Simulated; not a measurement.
The parent structure is ZnSe in the zinc blende structure (space group F-43m, No. 216).

```
ZnSe
1.0
    0.00000     2.86650     2.86650
    2.86650     0.00000     2.86650
    2.86650     2.86650     0.00000
Se Zn
1 1
Cartesian
  4.29975   4.29975   4.29975
  0.00000   0.00000   0.00000
```

Cartesian axes are those of the cell as printed.

The values are results of an electronic-structure code, PBE, PAW, cutoff 420 eV, without spin-orbit coupling, not measurements.

Before the change:

| Quantity | Value |
|---|---|
| Valley order | Γ 1.15 eV; L along ⟨111⟩ 2.49 eV |
| Valence-band top at Γ | 0.00, 0.00, 0.00 eV |

Modification: biaxial strain −1.58 %, plane normal [001], relaxed out of plane (Cartesian); in-plane vectors clamped, the third vector and the atoms free.

Q: What does the calculation give for the valley order, energy relative to the base, ratio −ε⊥/ε∥ and valence-band top at Γ after the change?

A: The valley order (the lowest conduction-band minima on the path, energy above the VBM, named in the base's zone) changes from Γ 1.15 eV; L along ⟨111⟩ 2.49 eV to Γ 1.16 eV; L along [111] 2.46 eV; the energy rises by 2.8 meV/atom; the ratio −ε⊥/ε∥ amounts to 1.11; the valence-band top at Γ (three highest levels, from the VBM) goes from 0.00, 0.00, 0.00 eV to 0.00, 0.00, -0.13 eV.

The levels and masses belong to the bands next to the band gap. Whether these cells are dynamically stable was not tested.
